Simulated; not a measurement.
**MgTe: response to strain**

Take MgTe in the wurtzite structure (space group P6_3mc, No. 186; a = 4.5614 Å, c = 7.4119 Å) as the base.

Strains are applied to the cell and any free atomic positions relax.

Computed with plane-wave PAW DFT at the PBEsol level (unnamed code 420 eV), no spin-orbit coupling.

```csv
variant,electron mass,band gap,volume per atom
base,"0.15 mₑ along c, 0.17 mₑ across (at Γ)",2.39 eV,33.39 Å³
isotropic strain +0.60 %,"0.15 mₑ along c, 0.17 mₑ across (at Γ)",2.31 eV,33.99 Å³
isotropic strain +1.20 %,"0.15 mₑ along c, 0.17 mₑ across (at Γ)",2.23 eV,34.61 Å³
isotropic strain +1.80 %,"0.15 mₑ along c, 0.17 mₑ across (at Γ)",2.16 eV,35.22 Å³
isotropic strain +2.40 %,"0.15 mₑ along c, 0.17 mₑ across (at Γ)",2.08 eV,35.85 Å³
isotropic strain +3.00 %,"0.15 mₑ along c, 0.16 mₑ across (at Γ)",2.01 eV,36.49 Å³
```

With Te present, leaving out spin-orbit coupling can change the band edges. Effective masses come from finite differences of ±0.01 Å⁻¹. No phonon test of stability was made.
